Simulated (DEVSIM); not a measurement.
Structure: TiN/SiO2/n-Si capacitor, at 300 K.

```tsv
layer (left to right)	material	thickness (nm)	Nd (cm⁻³)
1	SiO2	16.0	-
2	Si	9600	3.6e15
```

Metal gate on the left, work function 4.7 eV. Fixed charge at the semiconductor interface 5.1e10 cm⁻² (in units of +e); no interface traps.

Constants are typed, rounded textbook-type inputs, not results; the design itself was drawn at random and stands for no fabricated device. Values at 300 K.

```
parameter      SiO2       Si
-------------  ----  -------
gap (eV)          9    1.124
affinity (eV)   0.9     4.05
permittivity    3.9     11.7
Nc (cm⁻³)         -  2.86e19
Nv (cm⁻³)         -   3.1e19
```

DEVSIM, 1D Poisson equation in equilibrium, Boltzmann statistics, complete ionisation; no quantum confinement or tunnelling. Metal contacts follow the ideal Schottky-Mott rule: no Fermi-level pinning, no interface dipoles.

The interface trap density was swept, all else fixed.

```json
[
 {"interface trap density (cm^-2 eV^-1)": "0", "flat-band voltage (V)": "0.38", "minimum of the low-frequency capacitance (μF/cm²)": "0.0217", "threshold voltage (band bending 2φF) (V)": "-0.41"},
 {"interface trap density (cm^-2 eV^-1)": "1e10", "flat-band voltage (V)": "0.38", "minimum of the low-frequency capacitance (μF/cm²)": "0.0230", "threshold voltage (band bending 2φF) (V)": "-0.41"},
 {"interface trap density (cm^-2 eV^-1)": "1e11", "flat-band voltage (V)": "0.39", "minimum of the low-frequency capacitance (μF/cm²)": "0.0341", "threshold voltage (band bending 2φF) (V)": "-0.45"},
 {"interface trap density (cm^-2 eV^-1)": "3e11", "flat-band voltage (V)": "0.40", "minimum of the low-frequency capacitance (μF/cm²)": "0.0541", "threshold voltage (band bending 2φF) (V)": "-0.53"},
 {"interface trap density (cm^-2 eV^-1)": "1e12", "flat-band voltage (V)": "0.46", "minimum of the low-frequency capacitance (μF/cm²)": "0.0995", "threshold voltage (band bending 2φF) (V)": "-0.82"},
 {"interface trap density (cm^-2 eV^-1)": "2e12", "flat-band voltage (V)": "0.54", "minimum of the low-frequency capacitance (μF/cm²)": "?", "threshold voltage (band bending 2φF) (V)": "?"}
]
```

Q: What belongs in the gaps?

A: 
- 2e12, minimum of the low-frequency capacitance (μF/cm²): 0.133
- 2e12, threshold voltage (band bending 2φF) (V): -1.23
